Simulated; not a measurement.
Thermal properties of zinc blende CdSe at 300 K from quasi-harmonic approximation (plane waves, PAW), for several functionals and conditions. The first row is the reference, at zero pressure. The cell was generated from a structure type, relaxed within its symmetry, and need not be the phase found at ambient conditions. Dynamical quadrupoles are not included in the interpolation of the phonons between the solved wave vectors.

```
run                          q mesh / k mesh  V (Å³/atom)  α_L (10⁻⁶/K)  bulk modulus B_T (GPa)     γ  C_P (J/mol/K)
--------------------------  ----------------  -----------  ------------  ----------------------  ----  -------------
LDA                         5×5×5 / 10×10×10        27.21           3.7                    53.4  0.40           48.1
PBEsol                      5×5×5 / 10×10×10        28.25           ___                     ___  0.47           48.3
r2SCAN (phonon mesh 4×4×4)     4×4×4 / 8×8×8        28.99           5.1                    47.8  0.53           48.3
```

Fill in the missing entries.


- PBEsol, α_L (10⁻⁶/K): 4.7
- PBEsol, bulk modulus B_T (GPa): 47.9

No phase change or melting is allowed for: the numbers belong to this structure as given.

The PAW data sets were generated under PBE and serve the other functionals too.

The program is a quantum-chemistry and plane-wave code.
